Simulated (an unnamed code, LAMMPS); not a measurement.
# Ge well of 8 atomic layers along [001] in random Si0.2Ge0.8, interfaces graded over 8 layers

Cell 17.11 × 17.11 × 45.92 Å, Si73Ge503, 576 atoms. Prepared with LAMMPS with Tersoff's 1989 multicomponent potential (SiCGe.tersoff): minimisation. 

The cell was held fixed throughout, which leaves the classical minimum stretched (pressure -3.3 GPa). That structure was relaxed on with PBE, support functions at accuracy medium on the grid of 370 eV in the unnamed code. Basis: localised support functions (accuracy medium) on a full density matrix. k-points: zone centre alone; occupations: Fermi-Dirac, 0.010 eV; spin polarisation not allowed. No spin-orbit coupling.

**Question.** What does DFT change in the classical structure?

**Answer.** The energy falls by 0.3 meV an atom over 2 steps; atoms move by 0.016 Å root mean square, 0.04 Å at most. This is a short relaxation in a fixed cell: force components of about 0.03 eV/Å remain on some atoms, so the shifts to the full PBE minimum may differ somewhat.
| quantity | classical minimum | after DFT steps |
|---|---|---|
| 4-fold atoms (%) | 100.0 | 100.0 |
| spread of bond angles (°) | 0.7 | 0.9 |
